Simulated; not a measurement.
NaF: energy against volume

NaF (rock salt, Fm-3m, 12.988 Å³/atom at rest, cube axes along x, y and z) under an equal strain ε along all three axes. PBE in a plane-wave DFT program (PAW, default set), 420 eV, 12×12×12 Γ-centred mesh, Fermi-Dirac smearing 0.05 eV; ions are relaxed within the symmetry of each cell.

Here V stands for volume and E for E less E0.

```csv
volume (Å³/atom),E less E0 (meV/atom),pressure (GPa)
11.853,?,?
12.224,7.02,3.12
12.412,3.87,2.25
12.602,1.70,1.45
12.794,0.42,0.70
12.988,0.00,0.00
13.183,0.43,-0.65
13.381,1.56,-1.25
13.581,3.48,-1.81
13.783,6.11,-2.33
```

Q: Using the third-order Birch-Murnaghan form, a cubic in V^(-2/3), estimate the missing E at V = 11.853 from the other rows, showing the fit.

A: With u = V^(-2/3) - 0.181, the rows have u = 0.007448, 0.005540, 0.003660, 0.001808, -0.000017, -0.001806, -0.003578, -0.005324, -0.007045. Least squares gives E = 0.005 + 4.32·u + 124590·u² + 159992·u³. Residuals (row less fit): 0.005, -0.010, 0.002, -0.001, -0.005, 0.027, -0.017, -0.009, 0.008; standard error 0.016 (degrees of freedom: 5). Its minimum lies at u = -0.000017, so V0 = (0.180983)^(-3/2) = 12.99. There d²E/du² = 249200 and d³E/du³ = 960000, so B0 = (4/9) × 12.99^(-7/3) × 249200 × 0.160218 = 44.7 GPa (the last factor turns the table's units into GPa). At the withheld row, u = 0.011360, so E = 0.005 + 4.32 × 0.011360 + 124590 × 0.011360² + 159992 × 0.011360³ = 16.367 meV/atom. The calculation gives 16.41 meV/atom, 0.043 meV/atom above the prediction (0.3 % of the range of E in the table). The row lies outside the fitted rows, so this is an extrapolation. From the scatter of the fitted rows alone, a prediction at this place has a standard error of 0.079 meV/atom, so the miss is 0.5 times that.

Other structures, which can take over under pressure, weren't tried. Rows are the converged runs of the series near zero and its far end; series whose fitted rows scatter by over a few per cent of the range, as at a crossing or softening among them, aren't shown in this form.
